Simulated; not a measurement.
Worked example: self-consistent single point of CrB4 (P1, 5 atoms in the cell) in the unnamed code.

Method of the run: PBEsol, PAW files made with PBE (plane waves; the unnamed code).

```
CELL_PARAMETERS angstrom
     -1.42485     2.36627     2.72992
      1.42485    -2.36627     2.72992
      1.42485     2.36627    -2.72992
ATOMIC_POSITIONS crystal
  Cr 0.99100 0.96904 0.96586
  B  0.50840 0.33243 0.17681
  B  0.48252 0.68984 0.84187
  B  0.15148 0.33694 0.82412
  B  0.86660 0.67175 0.19134
```

Reference input (self-consistent single point, DFT, LDA (PW92), plane waves, PAW files made with PBE): basis.ecutwfc = 420 eV; kpoints.mp_grid.grid = 6 9 9; hamiltonian.xc = lda; hamiltonian.pseudopotentials = {kind: paw} (the program's default PAW files); scf.occupations.method = fermi_dirac; scf.occupations.width = 0.1 eV. This run's input differs from it in these lines:

Unnamed-code input:
```diff
@@ -16,3 +16,3 @@
 hamiltonian:
-  xc: lda
+  xc: pbesol
   pseudopotentials: { paw: { folder: ./paw }, kind: paw }
```

The program printed (abridged):

```
SCF iter   1: F=—  HF=-3966.231618 eV  |F-HF|=—  |Δ(HF+E_count)|=         —  Δρ=2.69e-1  dr2=3.26e1  ethr=3.10e-3  ⟨swp⟩=5.6  Hψ=19975  notcnv=0
all-band conjugate gradients solve this SCF's bands
preconditioner: auto → Kerker (q_TF=auto, 2.575 Å⁻¹)
SCF iter   2: F=—  HF=-3962.065617 eV  |F-HF|=—  |Δ(HF+E_count)|=    4.17e0  Δρ=1.13e-1  dr2=6.18e0  ethr=3.10e-3  ⟨swp⟩=3.0  Hψ=11744  notcnv=0  defer=1
   [... lines left out ...]
SCF iter   7: F=—  HF=-3961.080380 eV  |F-HF|=—  |Δ(HF+E_count)|=   4.12e-4  Δρ=6.51e-4  dr2=1.96e-4  ethr=1.07e-5  ⟨swp⟩=1.1  Hψ=4412  notcnv=0  defer=1
SCF iter   8: F=—  HF=-3961.080339 eV  |F-HF|=—  |Δ(HF+E_count)|=   4.10e-5  Δρ=8.79e-5  dr2=4.12e-6  ethr=7.53e-7  ⟨swp⟩=2.0  Hψ=5300  notcnv=0  defer=1
SCF iter   9: F=—  HF=-3961.080338 eV  |F-HF|=—  |Δ(HF+E_count)|=   1.53e-6  Δρ=7.88e-5  dr2=2.65e-6  ethr=1.58e-8  ⟨swp⟩=2.0  Hψ=6504  notcnv=0  defer=1
SCF iter  10: F=-3961.080337 eV  HF=-3961.080337 eV  |F-HF|=1.70e-8  |Δ(HF+E_count)|=   3.11e-7  Δρ=7.27e-6  dr2=1.67e-8  ethr=3.85e-10  ⟨swp⟩=4.3  Hψ=18416  notcnv=0
SCF 1 converged in 10 iterations: F = -3961.080337 eV  dr2 = 1.67e-8
Free energy (F): -3961.080337 eV
Internal energy: -3961.063290 eV  (E = F + TS)
E sigma→0 (E₀):  -3961.071813 eV
Entropy (-TS):   -0.017048 eV (-3.410 meV/atom)
Fermi energy:    13.737176 eV
--- Forces (eV/Å), atoms counted from 1 ---
  atom   1  Cr     0.95390955     0.26713316     0.16109718
  atom   2  B      0.21384821     2.20257628     1.91793999
  atom   3  B     -0.87823628    -1.19944219    -1.67464573
  atom   4  B     -0.24781385    -2.04561772     1.77625274
  atom   5  B     -0.04170998     0.77535565    -2.18063855
--- Stress (GPa, compression-positive) ---
       -2.400408      -0.475762       0.336574
       -0.475762       8.735183       1.094717
        0.336574       1.094717       1.660595
  P = ⅓ Tr σ = 2.6651 GPa (26.651 kbar)
  The stress holds the Pulay correction. Without it, at fixed plane waves, as pw.x and ABINIT print it: P = 2.4746 GPa
```

The run converged in 10 iterations. Against the reference run the pressure goes from -3.92 to 2.67 GPa and the largest force goes from 2.839 to 2.928 eV/Å.

The starting cell comes from a database of computed structures (which also holds hypothetical and non-ambient phases and stackings), without a prior relaxation at this level. Its atoms were displaced at random from the sites of space group no. 71. Spin polarisation is off. Forces in this geometry exceed 1 eV/Å. The unnamed code's pressure includes its estimate of the finite-basis (Pulay) stress.
